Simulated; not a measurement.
This concerns the formation energy of SiC (CsCl type, Pm-3m) from the elements. Reaction: C (graphite) + Si (diamond) → SiC (CsCl type). The sign is products less reactants. The value is per atom of the solid.

SiC (CsCl type, Pm-3m), 2 atoms in the cell; this is a structure built by hand that this text hasn't matched to a measured one, k-point mesh 14×14×14 on the run's own vectors.
```
CELL_PARAMETERS angstrom
      2.60968     0.00000     0.00000
      0.00000     2.60968     0.00000
      0.00000     0.00000     2.60968
ATOMIC_POSITIONS crystal
  Si 0.00000 0.00000 0.00000
  C  0.50000 0.50000 0.50000
```

C (graphite, P6₃/mmc), 4 atoms in the cell, k-point mesh 18×18×6 on the run's own vectors. Conventional cell: a = b = 2.4650 Å, c = 6.7419 Å, α = β = 90.00°, γ = 120.00°.

Si (diamond, Fd-3m), 2 atoms in the cell, k-point mesh 10×10×10 on the run's own vectors. Conventional cell: a = b = c = 5.421 Å, α = β = γ = 90.00°.

All numbers come from an electronic-structure code, plane waves with PAW, the program's default PAW set, cutoff 420 eV, 500 eV for r2SCAN. The structures are at rest with PBE+D3(BJ); other levels are single points on them. Neutral cells; Fermi-Dirac smearing of at most 0.05 eV in the solids, energies taken to zero width. The lattices are those relaxed with PBE+D3(BJ), so at other levels the solids can be strained, which adds to the spread. A dispersion term (D3(BJ), or D4 for r2SCAN) was computed beside these levels and is taken off wherever the name lacks it. Nuclei at rest; no vibrational terms.

**Question.** What value does r2SCAN give?

**Answer.** 2.04 eV/atom, for C (graphite) + Si (diamond) → SiC (CsCl type).

**Question.** What do the other levels give, and how wide is the spread?

**Answer.** 
```
Functional  value (eV/atom)  less r2SCAN
----------  ---------------  -----------
PBE+D3(BJ)             1.75        -0.29
r2SCAN+D4              2.00        -0.04
```

The levels shown span 0.29 eV/atom, from PBE+D3(BJ) (1.75) to r2SCAN (2.04).
